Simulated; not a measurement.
The parent structure is Ti in the hcp (Mg type) structure (space group P6_3/mmc, No. 194; a = 2.940 Å, c = 4.654 Å; relaxed with 0.1 eV smearing). Axes: x lies along a and z along c of the hexagonal cell.

Computed with PBE, spin-orbit coupling left out.

Before the change:

```
Property                         Value
-----------------------------  -------
Shortest interatomic distance  2.880 Å
```

Modification: the cell is compressed by 1.14 % along y with no lateral relaxation; the atoms relax in the strained cell.

Task: How does this affect the energy relative to the base, shortest interatomic distance and stress?

Result: The energy goes up by 1.2 meV/atom; the shortest interatomic distance decreases by 0.010 Å, from 2.880 Å to 2.870 Å; the stress (xx, yy, zz, yz, xz, xy; compression positive) is (1.1, 1.9, 0.9, 0.0, 0.0, 0.0) GPa.

Each relaxation kept the symmetry of its starting cell; stability was not tested. No spin polarisation for Ti.
